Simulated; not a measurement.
Model: Si(111) 1x1 surface, 6 top atoms, 3 bilayers, bottom bilayer H-capped and fixed, every top atom capped by H; cell 11.5 x 6.6 Å; two neighbouring H replaced by OH; about 7 Å thick over the host's atoms, 18 atoms held. Method: PBE-D3(BJ) (plane waves to 420 eV, PAW). k mesh 1 x 2 x 1. The slab states were run without spin polarisation. A thicker slab, a larger cell or a denser mesh can move such energies by a tenth of an eV or more. Each barrier is the saddle point's height over the relaxed start (climbing-image NEB, finished by a saddle search where needed); no vibrational corrections are included. The program's default check of the saddle order raised no doubt, which doesn't prove first order. The ends were relaxed from one prepared geometry each.

Step: H2O attacks the fragment of BCl3 (twice exchanged) and HCl forms, starting from the surface left by an earlier step (the surface fragment of BCl3 exchanges a second ligand with a neighbouring O-H group), after HCl has left. The cell repeats every 6.64 Å along y: at the start Cl(a3), as listed, is bound to the periodic copy of B(a0) on its lower-y side, and it takes H(c1) from the water in the next cell. The path thus runs between periodic copies and depends on this short cell; an isolated fragment may react by another route.

Start:

```csv
atom,x (Å),y (Å),z (Å)
H(29),3.826,-0.127,10.895
O(46),5.088,3.369,11.092
O(48),2.594,3.304,11.090
B(a0),3.845,3.384,11.754
Cl(a3),3.782,-2.022,13.158
O(c0),3.928,1.903,12.660
H(c1),3.885,1.120,12.057
H(c2),3.156,1.843,13.254
```

End:

```
atom    x (Å)   y (Å)   z (Å)
------  -----  ------  ------
H(29)   3.829  -0.121  10.930
O(46)   5.071   3.322  11.072
O(48)   2.587   3.342  11.090
B(a0)   3.838   3.248  11.679
Cl(a3)  5.461   0.339  13.474
O(c0)   3.885   3.026  13.047
H(c1)   4.892   1.521  13.383
H(c2)   2.995   2.985  13.429
```

Task: Give the geometry at the top of the path.

Result: 
```
atom    x (Å)  y (Å)  z (Å)
------  -----  -----  -----
H(29)    3.83  -0.10  10.91
O(46)    5.07   3.22  11.10
O(48)    2.58   3.21  11.10
B(a0)    3.83   3.15  11.63
Cl(a3)   3.65  -1.07  13.05
O(c0)    3.86   2.37  12.97
H(c1)    3.76   1.36  12.94
H(c2)    3.24   2.75  13.63
```
It lies 0.63 eV over the start.
